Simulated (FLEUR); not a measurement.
A working FLEUR input for RuAl (Pm-3m, 2 atoms in the cell) (DFT, LDA (Vosko-Wilk-Nusair), all-electron FLAPW (FLEUR), scalar-relativistic valence):

```xml
# input of inpgen
RuAl FLAPW
&input film=f /
2.9236220000 0.0000000000 0.0000000000
0.0000000000 2.9236220000 0.0000000000
0.0000000000 0.0000000000 2.9236220000
1.8897261246
1.0 1.0 1.0

2
13 0.5000000000 0.5000000000 0.5000000000
44 0.0000000000 0.0000000000 0.0000000000

&comp jspins=1 /
&exco xctyp='vwn' /
&kpt div1=11 div2=11 div3=11 /
&end /
# inp.xml
<?xml version="1.0" encoding="UTF-8" standalone="no"?>
<fleurInput fleurInputVersion="0.39">
   <comment>
      RuAl FLAPW                                                                                          
   </comment>
   <calculationSetup>
      <cutoffs Kmax="4.5" Gmax="15.8" GmaxXC="15.8" numbands="0"/>
      <scfLoop itmax="60" minDistance="0.00001" maxIterBroyd="15" imix="Anderson" alpha="0.05" precondParam="0.0" spinf="2.0"/>
      <coreElectrons ctail="T" frcor="F" kcrel="0" coretail_lmax="0"/>
      <xcFunctional name="vwn" relativisticCorrections="F"/>
      <magnetism jspins="1"/>
      <soc l_soc="F" theta="0.0" phi="0.0" spav="F"/>
      <expertModes spex="0" secvar="F"/>
      <geometryOptimization l_f="T" forcealpha="1.0" forcemix="BFGS" epsdisp="0.00001" epsforce="0.00001"/>
      <ldaU l_linMix="F" mixParam="0.05" spinf="1.0"/>
   </calculationSetup>
   <cell>
      <bzIntegration valenceElectrons="17.0" mode="hist" fermiSmearingEnergy="0.00367493">
         <kPointListSelection listName="default-1"/>
         <!-- k-points included here -->
         <xi:include xmlns:xi="http://www.w3.org/2001/XInclude" href="kpts.xml"> </xi:include>
      </bzIntegration>
      <!-- symmetry operations included here -->
      <xi:include xmlns:xi="http://www.w3.org/2001/XInclude" href="sym.xml"> </xi:include>
      <bulkLattice scale="1.0">
         <bravaisMatrix>
            <row-1>    5.5248448718553007     0.0000000000000000     0.0000000000000000</row-1>
            <row-2>    0.0000000000000000     5.5248448718553007     0.0000000000000000</row-2>
            <row-3>    0.0000000000000000     0.0000000000000000     5.5248448718553007</row-3>
         </bravaisMatrix>
      </bulkLattice>
   </cell>
   <atomSpecies>
      <species name="Aluminum (Al)" element="Al" atomicNumber="13">
         <mtSphere radius="1.76" gridPoints="609" logIncrement="0.018"/>
         <atomicCutoffs lmax="8" lnonsphr="6"/>
         <electronConfig flipSpins="F">
            <coreConfig>(1s1/2) (2s1/2) (2p1/2) (2p3/2)</coreConfig>
            <valenceConfig>(3s1/2) (3p1/2) (3p3/2)</valenceConfig>
            <stateOccupation state="(3p1/2)" spinUp="0.1666666666667" spinDown="0.1666666666667"/>
            <stateOccupation state="(3p3/2)" spinUp="0.3333333333333" spinDown="0.3333333333333"/>
         </electronConfig>
         <energyParameters s="3" p="3" d="3" f="4"/>
      </species>
      <species name="Ruthenium (Ru)" element="Ru" atomicNumber="44">
         <mtSphere radius="2.58" gridPoints="889" logIncrement="0.014"/>
         <atomicCutoffs lmax="10" lnonsphr="8"/>
         <electronConfig flipSpins="F">
            <coreConfig>(1s1/2) (2s1/2) (2p1/2) (2p3/2) (3s1/2) (3p1/2) (3p3/2) (4s1/2) (3d3/2) (3d5/2)</coreConfig>
            <valenceConfig>(4p1/2) (4p3/2) (5s1/2) (4d3/2) (4d5/2)</valenceConfig>
            <stateOccupation state="(5s1/2)" spinUp="0.5" spinDown="0.5"/>
            <stateOccupation state="(4d3/2)" spinUp="1.4" spinDown="1.4"/>
            <stateOccupation state="(4d5/2)" spinUp="2.1" spinDown="2.1"/>
         </electronConfig>
         <energyParameters s="5" p="5" d="4" f="4"/>
         <lo type="SCLO" l="1" n="4" eDeriv="0"/>
      </species>
   </atomSpecies>
   <atomGroups>
      <atomGroup species="Aluminum (Al)">
         <relPos label="                   1">1.000/2.000 1.000/2.000 1.000/2.000</relPos>
         <force calculate="T" relaxXYZ="TTT"/>
      </atomGroup>
      <atomGroup species="Ruthenium (Ru)">
         <relPos label="                   2">.0000000000 .0000000000 .0000000000</relPos>
         <force calculate="T" relaxXYZ="TTT"/>
      </atomGroup>
   </atomGroups>
   <output dos="F" band="F" slice="F">
      <checks vchk="F" cdinf="F"/>
      <bandDOS minEnergy="-.5*Htr" maxEnergy="0.5*Htr" sigma="0.015" storeEVData="T"/>
      <vacuumDOS vacdos="F" integ="F" star="F" nstars="0" locx1="0.0" locy1="0.0" locx2="0.0" locy2="0.0" nstm="0" tworkf="0.0"/>
      <unfoldingBand unfoldBand="F" supercellX="1" supercellY="1" supercellZ="1"/>
      <plotting iplot="0" polar="F">
         <plot TwoD="T" vec1="  1.0  0.0  0.0" vec2="  0.0  1.0  0.0" vec3="  0.0  0.0  1.0" zero="  0.0  0.0  0.0" file="plot"/>
      </plotting>
      <chargeDensitySlicing numkpt="0" minEigenval="0.0" maxEigenval="0.0" nnne="0" pallst="F"/>
      <specialOutput eonly="F"/>
      <magneticCircularDichroism mcd="F" energyLo="-10.0" energyUp="0.0"/>
   </output>
  <!-- We include the file relax.xml here to enable relaxations (see documentation) -->
  <xi:include xmlns:xi="http://www.w3.org/2001/XInclude" href="relax.xml"> <xi:fallback/> </xi:include>
</fleurInput>
```

The run converged in 15 iterations: free energy E − TS -129782.7115 eV; Fermi level (on the code's own zero) 13.12 eV. Each of these slips is then made, one at a time:

(1)
```diff
-         <atomicCutoffs lmax="8" lnonsphr="6"/>
+         <atomicCutoffs lmax="8" lnonsphr="14"/>
-         <atomicCutoffs lmax="10" lnonsphr="8"/>
+         <atomicCutoffs lmax="10" lnonsphr="14"/>
```

(2)
```diff
-   </atomSpecies>
+
```

Question: What happens in each case?

Answer: 
(1) A non-spherical cutoff above the angular cutoff of the basis. The program stopped before any SCF iteration.
```
Error message: lnonsph cannot be larger than lmax
Error from PE:0/1
```

(2) The closing tag `</atomSpecies>` is missing, so the file is not well-formed XML. The program stopped before any SCF iteration.
```
Error message: XML document file not parsable: inp.xml 
Error occurred in subroutine: xmlParseDoc
Hint: If there are no details listed above this message use 'xmllint --xinclude inp.xml '
Error from PE:0/1
inp.xml:83: parser error : Opening and ending tag mismatch: atomSpecies line 33 and fleurInput
```

The starting cell has typed, rounded lattice constants, without a prior relaxation at this level. Its lattice was rescaled by a random factor within 2.5 % of one. Spin polarisation is off. Values depend on the basis (sphere radii, cutoffs, local orbitals), which need not be converged.

Left out of this page: 3 runs of the series outside the window shown, repeating another row's setting, or not comparable.
